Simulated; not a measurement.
Unnamed-code run on CaI2 (P3m1, 3 atoms in the cell): self-consistent single point.

Method: PBEsol, default PAW files made with PBE (plane waves; the unnamed code).

The change in words: lattice scaled by 0.98; kpoints.mp_grid.grid: 6 6 4 → 9 9 5. Reference geometry:
```
CELL_PARAMETERS angstrom
      4.55161     0.00000     0.00000
     -2.27581     3.94181     0.00000
      0.00000     0.00000     7.24588
ATOMIC_POSITIONS crystal
  Ca 0.00000 0.00000 0.00690
  I  0.33333 0.66667 0.24430
  I  0.66667 0.33333 0.75570
```

Reference input (self-consistent single point, DFT, PBEsol, plane waves, default PAW files made with PBE): basis.ecutwfc = 30.9 Ry; kpoints.mp_grid.grid = 6 6 4; hamiltonian.xc = pbesol; hamiltonian.pseudopotentials = {kind: paw} (the program's default PAW files); scf.occupations.method = fixed. This run's input differs from it in these lines:

Unnamed-code input:
```diff
@@ -2,5 +2,5 @@
   lattice:
-    - [4.551615, 0.000000, 0.000000]
-    - [-2.275807, 3.941814, 0.000000]
-    - [0.000000, 0.000000, 7.245879]
+    - [4.460583, 0.000000, 0.000000]
+    - [-2.230291, 3.862978, 0.000000]
+    - [0.000000, 0.000000, 7.100961]
   atoms:
@@ -12,3 +12,3 @@
 kpoints:
-  mp_grid: { grid: [6, 6, 4] }
+  mp_grid: { grid: [9, 9, 5] }
 hamiltonian:
```

Output, abridged:

```
SCF iter   1: F=—  HF=-16663.187777 eV  |F-HF|=—  |Δ(HF+E_count)|=         —  Δρ=2.11e-3  dr2=4.60e-3  ethr=1.77e-3  ⟨swp⟩=6.9  Hψ=5928  notcnv=0  defer=134
all-band conjugate gradients solve this SCF's bands
preconditioner: auto → Resta (q_TF=auto, 2.301 Å⁻¹)
SCF iter   2: F=—  HF=-16663.186843 eV  |F-HF|=—  |Δ(HF+E_count)|=   9.34e-4  Δρ=1.04e-3  dr2=1.33e-3  ethr=1.05e-5  ⟨swp⟩=4.7  Hψ=3291  notcnv=0  defer=149
SCF iter   3: F=—  HF=-16663.186960 eV  |F-HF|=—  |Δ(HF+E_count)|=   1.17e-4  Δρ=2.20e-4  dr2=7.19e-5  ethr=3.01e-6  ⟨swp⟩=2.3  Hψ=1984  notcnv=0  defer=145
SCF iter   4: F=—  HF=-16663.187007 eV  |F-HF|=—  |Δ(HF+E_count)|=   4.65e-5  Δρ=7.94e-5  dr2=1.07e-5  ethr=1.63e-7  ⟨swp⟩=2.0  Hψ=1623  notcnv=0  defer=145
SCF iter   5: F=—  HF=-16663.187017 eV  |F-HF|=—  |Δ(HF+E_count)|=   1.02e-5  Δρ=2.09e-5  dr2=7.12e-7  ethr=2.42e-8  ⟨swp⟩=2.0  Hψ=1700  notcnv=0  defer=145
SCF iter   6: F=-16663.187018 eV  HF=-16663.187018 eV  |F-HF|=1.70e-7  |Δ(HF+E_count)|=   1.04e-6  Δρ=6.56e-6  dr2=6.91e-8  ethr=2.27e-10  ⟨swp⟩=15.8  Hψ=9498  notcnv=0
SCF 1 converged in 6 iterations: F = -16663.187018 eV  dr2 = 6.91e-8
Free energy (F): -16663.187018 eV
Internal energy: -16663.187018 eV  (E = F + TS)
E sigma→0 (E₀):  -16663.187018 eV
Fermi energy:    3.911751 eV
--- Forces (eV/Å), atoms counted from 1 ---
  atom   1  Ca    -0.00000000    -0.00000000    -0.26292614
  atom   2  I     -0.00000000    -0.00000000     0.18810650
  atom   3  I      0.00000000     0.00000000     0.07482520
--- Stress (GPa, compression-positive) ---
       -0.022000       0.000000       0.000000
        0.000000      -0.022000       0.000000
        0.000000       0.000000       0.173264
  P = ⅓ Tr σ = 0.0431 GPa (0.431 kbar)
  The stress holds the Pulay correction. Without it, at fixed plane waves, as pw.x and ABINIT print it: P = 0.0291 GPa
```

The run converged in 6 iterations. Against the reference run the free energy goes down by 9.9 meV/atom, the pressure goes from -1.22 to 0.04 GPa, the largest force goes from 0.317 to 0.263 eV/Å and the gap on the mesh goes from 3.592 to 3.544 eV. The gap's change isn't that of the compression alone: the conduction-band edge lies away from Γ, and the 9 9 5 mesh misses the zone-edge points that the 6 6 4 mesh holds.

The starting cell comes from a database of computed structures (which also holds hypothetical and non-ambient phases and stackings), without a prior relaxation at this level. Its lattice was rescaled by up to half a per cent. One atom was moved a little off its site on purpose. For this run, on top of that: lattice scaled by 0.98. Spin-orbit coupling is off. The unnamed code's pressure includes its estimate of the finite-basis (Pulay) stress.
